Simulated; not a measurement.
CsCl-type ZrRu, treated with PBE (plane waves, PAW).

Numerical settings: plane-wave cutoff 520 eV, no spin polarisation, scalar-relativistic PAW data made under PBE.

Computed at the level's own relaxed cell.

### Question
Give the computed lattice constant a.

### Answer

lattice constant a: 3.270 Å

Computed values are for the static lattice.

It cost very roughly 80 core-seconds of CPU time.
